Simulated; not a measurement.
CdTe under load (space group R3m), r2SCAN with spin-orbit coupling, rigid bands. Condition of this run: uniaxial stress along [111] of -2.5 GPa (compression positive) (the target of the relaxation). Band gap 0.78 eV, N_c = 6.76e17 cm⁻³ and N_v = 5.48e18 cm⁻³ at 300 K, conductivity masses, averaged over directions, of 0.0963 mₑ (electrons) and 0.307 mₑ (holes). Take k_BT = 0.02585 eV.

Problem. A film of it is 8 nm thick. Estimate the confinement energies in an infinite well, with the averaged masses.

Solution. ħ²π²/(2m t²) = 0.376 eV·nm²/(m/mₑ × t²) gives 61.0 meV for electrons and 19.1 meV for holes, so the gap would widen to about 0.86 eV. Finite barriers and nonparabolic bands lower this, and with several valleys or bands the heaviest mass along the normal sets the lowest level, not this average. Under this load holes are much heavier along [111] than across it, so their true shift depends strongly on the film's orientation.

Problem. Find the intrinsic carrier density and the intrinsic Fermi level.

Solution. n_i = √(N_c N_v) exp(−E_g/2k_BT) = 1.92e18 × exp(−15.09) = 5.4e11 cm⁻³. The level lies (k_BT/2) ln(N_v/N_c) = 27 meV from mid-gap (positive towards the conduction band). Each 0.1 eV added to the gap lowers n_i by a factor of 6.9.

Problem. What thermal injection velocity √(2k_BT/πm) limits a ballistic channel?

Solution. 1.73e7 cm/s for electrons and 9.71e6 cm/s for holes, a ratio of √(m_h/m_e) = 1.79, for dilute carriers and the averaged masses. Holes are slower than this along [111] and faster across it.

Rigid bands with the computed gap; masses take one relaxation time for all states. Geometry: cell and atoms relaxed with PBEsol.
